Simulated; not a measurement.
```yaml
crystal:
  lattice:
    - [15.50000, 0.00000, 0.00000]
    - [0.00000, 15.50000, 0.00000]
    - [0.00000, 0.00000, 4.11928]
  atoms:
    - { symbol: Ta, position: [0.36977, 0.36977, 0.00000] }
    - { symbol: N, position: [0.35688, 0.35688, 0.50000] }
    - { symbol: N, position: [0.32137, 0.50000, 0.00000] }
    - { symbol: Ta, position: [0.35990, 0.50000, 0.50000] }
    - { symbol: Ta, position: [0.36977, 0.63023, 0.00000] }
    - { symbol: N, position: [0.35688, 0.64312, 0.50000] }
    - { symbol: N, position: [0.50000, 0.32137, 0.00000] }
    - { symbol: Ta, position: [0.50000, 0.35990, 0.50000] }
    - { symbol: Ta, position: [0.50000, 0.50000, 0.00000] }
    - { symbol: N, position: [0.50000, 0.50000, 0.50000] }
    - { symbol: N, position: [0.50000, 0.67863, 0.00000] }
    - { symbol: Ta, position: [0.50000, 0.64010, 0.50000] }
    - { symbol: Ta, position: [0.63023, 0.36977, 0.00000] }
    - { symbol: N, position: [0.64312, 0.35688, 0.50000] }
    - { symbol: N, position: [0.67863, 0.50000, 0.00000] }
    - { symbol: Ta, position: [0.64010, 0.50000, 0.50000] }
    - { symbol: Ta, position: [0.63023, 0.63023, 0.00000] }
    - { symbol: N, position: [0.64312, 0.64312, 0.50000] }
```

Level of theory: PBE (plane waves to 420 eV, PAW). Mesh 1×1×14. No spin polarisation, so a magnetic state wasn't tested. It repeats along c; a and b span vacuum. A model structure. Symmetry and one short period hold its shape; lower forms weren't sought. Values not marked SOC lack spin–orbit coupling. Buckling under compression is shut out by symmetry and the short period.

Task: Say what this body is, and give its properties.

Result: Bare TaN wire along [100], square section, 18 atoms a period. An idealised model, cut from the rocksalt lattice and relaxed.
* **largest distance between nuclei across the axis**: 6.27 Å
* **energy over bulk rocksalt TaN (not its most stable phase, which is hexagonal)**: +472 meV/atom
* **PBE gap**: none (under 0.01 eV)
* **crossings of the Fermi level between Γ and the zone edge (49 points)**: 8, each for both spins (ideal conductance 8 × 2e²/h)
* **work function (PBE)**: 3.69 eV
* **axial stiffness dF/dε**: 398 nN
